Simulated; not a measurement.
Take SnTe in the rock salt structure (space group Fm-3m, No. 225; a = 6.409 Å) as the base. Axes: x, y, z lie along the cube axes.

All numbers come from PBE (PAW, spin-orbit coupling left out).

Strains are applied to the cell and any free atomic positions relax; under biaxial strain the out-of-plane vector relaxes too.

One change was made to it. Results:

```csv
quantity,base,after
energy relative to the base (free energy F),0 meV/atom,+1.4 meV/atom
band gap,0.05 eV,zero
"pressure (mean of the normal stresses, compression positive)",0.0 GPa,0.0 GPa
```

Problem. Name the change that was made.
A) isotropic strain +1.49 %
B) uniaxial strain ε_yy = −0.13 %
C) strain tensor (xx, yy, zz, yz, xz, xy) = (+1.27, +0.82, −0.71, +1.22, +0.28, +0.02) %
D) tensor shear ε_xz = +1.43 %
E) biaxial strain +1.55 %, plane normal [001], relaxed out of plane

Solution. D, tensor shear ε_xz = +1.43 %. For comparison, the energy relative to the base in the other runs: uniaxial strain ε_yy = −0.13 % gives 0.0 meV/atom; isotropic strain +1.49 % gives +7.8 meV/atom; strain tensor (xx, yy, zz, yz, xz, xy) = (+1.27, +0.82, −0.71, +1.22, +0.28, +0.02) % gives +4.2 meV/atom; biaxial strain +1.55 %, plane normal [001], relaxed out of plane gives +5.5 meV/atom.

Spin-orbit coupling, missing from the scalar runs, can matter with Te. Whether these cells are dynamically stable was not tested. All final runs are without spin polarisation. Gaps under 0.05 eV, about the width of the smearing, are given as zero. The zero or small gap of SnTe can change with the level of theory.
